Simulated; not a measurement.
# NbC: Zn on a Nb site, symmetric start

The reference is a 16-atom supercell of NbC in the rock salt structure (space group Fm-3m, No. 225; a = 4.4819 Å) at its relaxed geometry.

It is then changed as follows: a neutral Zn on a Nb site, symmetric start, atoms relaxed at fixed cell.

Computed with r2SCAN, without spin-orbit coupling. k-mesh 7×7×7 (Γ-centred); smearing 0.05 eV (Fermi–Dirac).

| quantity | base | changed | shift |
|---|---|---|---|
| pressure | 0.0 GPa | -0.8 GPa | -0.74 GPa |
| energy gained by relaxation | – | 0.04 eV | – |
| largest displacement of a host atom from its site in the perfect cell | – | 0.03 Å | – |

In so small a cell the defect repeats every few ångströms: this is an ordered compound, not a dilute defect. The defect started on the symmetric site and kept its symmetry, so it may sit on a saddle. The final runs are not spin-polarised. An odd electron count without spin: Nb7ZnC8 and NbC. The defect cell is not spin-polarised.
